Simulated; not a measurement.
The parent structure is As in the A7 type structure (space group R-3m, No. 166; a = 3.761 Å, c = 10.734 Å (hexagonal axes); layered).

Method: r2SCAN+rVV10 (PAW; 500 eV plane waves; spin-orbit coupling left out).

For the base:

| Property | Result |
|---|---|
| Volume per atom | 21.91 Å³ |

One thing is altered: the layers are restacked (one layer a cell, next layer not shifted, start P-3m1; a/√3 is a third of the long diagonal of a hexagonal layer's cell, and shifts in brackets are in units of the in-plane vectors) and relaxed.

Starting cell:

```
As
1.0
    0.00000     0.00000    -3.57784
   -1.88053    -3.25717     0.00000
   -1.88053     3.25717     0.00000
As
2
Direct
  0.00000   0.66667   0.33333
  0.64401   0.00000   0.00000
```

**Question.** How does this affect the layer repeat distance, gap between layers and volume per atom?

**Answer.** The layer repeat distance comes out as 4.51 Å; the gap between layers is 3.15 Å; the volume per atom rises by 3.24 Å³ to 25.15 Å³.

No phonon test of stability was made.
